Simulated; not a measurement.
Band offsets of YN less CaO at a (001) junction, both in the rock salt type on the lattice of CaO, plain interfaces, from a 15/5 superlattice relaxed at PBE. r2SCAN ran on that geometry. HSE06 ran only on the bulk cells of CaO and of YN strained to it, at their PBE geometries and on coarser meshes; the line-up across the junction is PBE's there.

Methods: PBE (plane waves to 420 eV, PAW); r2SCAN (plane waves to 500 eV, PAW); HSE06 (plane waves to 420 eV, PAW). Geometries and values that name no level are of the first. No spin–orbit coupling; PBE gaps are too small against experiment. Its k-point mesh 9×9×1, Fermi–Dirac width 0.01 eV. HSE06 ran on meshes of its own (6×6×4); its edges and gaps are taken over the mesh and over extra points off it, mostly where PBE has its edges.

| level | valence offset (eV) | conduction offset (eV) | alignment |
|---|---|---|---|
| PBE | +2.05 | -1.49 | type I |
| r2SCAN | +2.21 | -1.50 | type I |
| HSE06 edges, PBE line-up | (withheld) | (withheld) | (withheld) |

Task: Fill in the missing entries.

Result: 
- HSE06 edges, PBE line-up, valence offset (eV): +2.48
- HSE06 edges, PBE line-up, conduction offset (eV): -1.81
- HSE06 edges, PBE line-up, alignment: type I

Against the last row, PBE's valence offset differs by -0.43 eV and its conduction offset by +0.32 eV (PBE less that row).
